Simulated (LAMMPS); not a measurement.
Impacts with the tilt varied (azimuth 22°, or 0° at normal incidence); first case: 40 independent impacts of a 100 eV Si atom on a fresh (001) slab of Si (diamond structure) at 300 K, 0° from the normal (azimuth 0°), each followed for 4.8 ps in a slab 32 Å deep.

Computed with classical MD, pair style tersoff/zbl, file SiC.tersoff.zbl; code LAMMPS.

```
tilt (°)          sputter yield  vacant sites below 4 Å  mean depth of stopped ions  reflected
--------  ---------------------  ----------------------  --------------------------  ---------
0         0.05 ± 0.03 atoms/ion               0.9 ± 0.1                 2.5 ± 0.4 Å    2 of 40
7         0.05 ± 0.03 atoms/ion               0.8 ± 0.1                 2.8 ± 0.3 Å    0 of 40
45          0.6 ± 0.1 atoms/ion             0.40 ± 0.09                 4.2 ± 0.6 Å    9 of 40
65        0.47 ± 0.09 atoms/ion             0.23 ± 0.09                 0.9 ± 0.5 Å   26 of 40
```

Caution: no electronic stopping, which lengthens ranges.

Caution: depths under zero lie above the old surface, the extra atoms can include the ion, and sites are counted after a short relaxation.

Caution: the (001) face starts bulk-cut, without dimer rows.

Errors shown are sampling errors alone.
